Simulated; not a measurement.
# monolayer 1H WS2: the defect V_S

Calculation: PBE, PAW (plane waves to 420 eV). Cell and caveats: 48-site cell; 3×3×1 Γ-centred k-points; start: the S site; no spin–orbit coupling; finite-size errors of tenths of an eV.

Neighbours after relaxation, in Å: of the emptied site: W 2.42, W 2.42, W 2.42.

Formation energies E_f are those of the neutral cell. Chemical conditions: S-rich (Δμ(S) = 0.00 eV; only phases computed here count, gases as isolated molecules at 0 K); W-rich (Δμ(S) = -1.26 eV; only phases computed here count, gases as isolated molecules at 0 K). Reference phases: S: S8 molecule in a box.

```tsv
charge	moment (μB)	point group	largest move off a lattice site (Å)	E_f, S-rich (eV)	E_f, W-rich (eV)
0	not spin-polarised	C3v	0.12	2.83	1.58
```

Point groups are those of the whole cell at tolerances of 0.03 and 0.1 Å ("near" where only the looser one holds); none is given for unsettled states.

All states together cost about 21 core-minutes (a rough figure).
